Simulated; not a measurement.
```xyz
40
Lattice="3.2181 0.0000 0.0000 0.0000 5.2437 0.0000 0.0000 0.0000 28.6447" Properties=species:S:1:pos:R:3 pbc="T T T"
Ga     0.0000    -0.0440     0.0350
N      0.0000     1.8930     0.0439
Ga     1.6091     2.5408     0.9305
N      1.6091     4.5138     0.9005
Ga     1.6091    -0.0810     2.7874
N      1.6091     1.8920     2.8174
Ga     0.0000     2.5778     3.6829
N      0.0000     4.5149     3.6741
Zn     0.0000    -0.0629     5.5428
O      0.0000     1.9943     5.5446
Zn     1.6091     2.6304     6.5740
O      1.6091     4.6268     6.6072
Zn     1.6091     0.0055     8.4832
O      1.6091     2.0077     8.4557
Zn     0.0000     2.6333     9.4576
O      0.0000     4.6299     9.4814
Zn     0.0000     0.0103    11.3688
O      0.0000     2.0092    11.3479
Zn     1.6091     2.6327    12.3438
O      1.6091     4.6305    12.3612
Zn     1.6091     0.0109    14.2511
O      1.6091     2.0092    14.2348
Zn     0.0000     2.6328    15.2285
O      0.0000     4.6309    15.2436
Zn     0.0000     0.0109    17.1342
O      0.0000     2.0090    17.1191
Zn     1.6091     2.6328    18.1116
O      1.6091     4.6310    18.1279
Zn     1.6091     0.0108    20.0189
O      1.6091     2.0087    20.0015
Zn     0.0000     2.6321    20.9939
O      0.0000     4.6311    21.0148
Zn     0.0000     0.0115    22.9051
O      0.0000     2.0080    22.8813
Zn     1.6091     2.6274    23.8795
O      1.6091     4.6296    23.9070
Zn     1.6091     0.0085    25.7887
O      1.6091     2.0049    25.7555
Zn     0.0000     2.5589    26.8199
O      0.0000     4.6161    26.8181
```

Values marked by level come from PBE (plane waves to 420 eV, PAW); HSE06 (plane waves to 420 eV, PAW). Geometries and values that name no level are of the first. Scalar-relativistic, without spin–orbit coupling; PBE gaps are too small against experiment. Its k-point mesh 7×5×1, Fermi–Dirac width 0.01 eV. HSE06 ran on meshes of its own (5×3×1); its edges and gaps are taken over the mesh and over extra points off it, mostly where PBE has its edges.

Problem. This cell holds two materials in layers. Name them, and give its gap.

Solution. A (10-10) superlattice of 2 layers of GaN and 8 of ZnO (both in the wurtzite type), in-plane lattice that of GaN; the cell holds Ga4N4Zn16O16.
The strain of bulk ZnO held on this lattice, in plane and along the normal is -1.87 and -0.95 %, then +1.53 % and the PBE gap of the superlattice over the mesh and listed points off it is 0.60 eV. The HSE06 gap of the superlattice over the mesh and listed points off it is 1.81 eV.
